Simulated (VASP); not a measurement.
## Mg3Sb2: transverse stress against strain

Mg3Sb2 (a-la2o3, P-3m1, 26.614 Å³/atom and stress up to 0.02 GPa in the relaxed cell, c along z) under an equal strain ε along x and y, with z held. PBE in VASP (plane waves, PAW), 480 eV, 8×8×4 Γ-centred mesh, Gaussian smearing 0.05 eV; ions are relaxed, or left where forces stay under 0.02 eV/Å, within the symmetry of each cell. Stress is positive for a compressed cell.

Here s stands for strain and y for stress zz.

| strain (%) | stress zz (GPa) |
|---|---|
| -1.50 | 0.68 |
| -1.00 | 0.44 |
| -0.50 | 0.22 |
| 0.00 | -0.02 |
| 0.50 | -0.19 |
| 3.00 | ? |

Taking a straight line for y over the 5 complete rows: Means: s -0.50000, y 0.226. About the means, the sum of products is -1.1000 and the sum of squares of s is 2.5000; the slope is their ratio. Least squares gives y = 0.006 - 0.4400·s. Residuals (row less fit): 0.014, -0.006, -0.006, -0.026, 0.024; standard error 0.023 (degrees of freedom: 3). The slope gives the elastic constant 2C13 = 44 ± 1 GPa (± standard error of the fit, which holds the terms cut off).

Task: Predict the withheld y at s = 3.00 from the fit, and compare with the calculation.

Result: y = 0.006 - 0.4400 × 3.0 = -1.314 GPa. The calculation gives -1.12 GPa, 0.194 GPa above the prediction (10.8 % of the range of y in the table). The row lies outside the fitted rows, so this is an extrapolation. From the scatter of the fitted rows alone, a prediction at this place has a standard error of 0.056 GPa, so the miss is 3.5 times that.

A polynomial of degree 2 through the 10 other runs of the series gives -1.10 there, so most of the miss is curvature that the fit leaves out. This level leaves no gap over 0.05 eV at strain 3.00 %. Spin-orbit coupling is left out, which can shift these values for the heavy elements here. Rows are the converged runs of the series near zero and its far end, less any whose ions stayed unrelaxed beside relaxed ones; series whose fitted rows scatter by over a few per cent of the range, as at a crossing or softening among them, aren't shown in this form. Most that stay on the fit to the last digits aren't either.
